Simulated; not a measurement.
Defect calculation: Pt on the Si site in silicon

All values below come from PBE, PAW (plane waves to 420 eV). A 2×2×2 supercell of 64 sites was used; the energies come from a 2×2×2 shifted sampling of its zone. Site at the start: the Si site. Charged cells carry a point-charge image correction with potential alignment at far atoms. Dielectric constants: PBE linear response of the host. Host gap at this level: 0.61 eV. A cell of this size leaves errors of a few tenths of an eV. Levels are measured in PBE's own, too narrow, gap. Spin–orbit coupling is left out, which matters for these heavy elements. Only one starting moment was tried per charge, and the neutral cell was run without spin polarisation only, so a lower magnetic state isn't ruled out there.

Formation energies E_f are given with the Fermi level at the valence-band maximum. Chemical conditions: host crystal and elements as references (Δμ(Si) = 0.00 eV, Δμ(Pt) = 0.00 eV; Pt taken from its element, since no compound that bounds it was computed at this level; only phases computed here count, gases as isolated molecules at 0 K). Reference phases: Pt: fcc Pt, Si: silicon.

```tsv
charge	moment (μB)	largest move off a lattice site (Å)	image correction with alignment (eV)	E_f, host crystal and elements as references (eV)
+1†	1.0	0.02	0.23	–
0†	not spin-polarised	0.02	0.00	0.02
−1*	1.0	0.07	–	–
−2†	not spin-polarised	0.12	0.21	–
```

* No level is given for charge −1: in this cell the level between charges 0 and −1 comes out past PBE's conduction-band edge.

† Not settled in this cell, so no level is given: charge +1: a level filled in part, level within 0.1 eV of a band edge or past it; charge 0: a level filled in part, carriers not clearly localised; charge −2: level within 0.1 eV of a band edge or past it.

All states together cost very roughly 40 core-minutes.
